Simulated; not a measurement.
System: fluorite HgF2. Method: PBE0 (plane waves, PAW).

Run with plane-wave cutoff 460 eV, 8×8×8 k mesh, Fermi–Dirac smearing 0.01 eV, scalar-relativistic PAW data made under PBE.

Cell (measured lattice):

```
CELL_PARAMETERS angstrom
      0.00000     2.77000     2.77000
      2.77000     0.00000     2.77000
      2.77000     2.77000     0.00000
ATOMIC_POSITIONS crystal
  Hg 0.00000 0.00000 0.00000
  F  0.25000 0.25000 0.25000
  F  0.75000 0.75000 0.75000
```

Q: What does this level give for the band gap?

A: 
- band gap = 3.64 eV (on the SCF k mesh)

Note: cell and atoms aren't relaxed at this level (pressure 1.2 GPa).

Spin–orbit coupling is not included.

The computed numbers hold no vibrational or temperature effects.
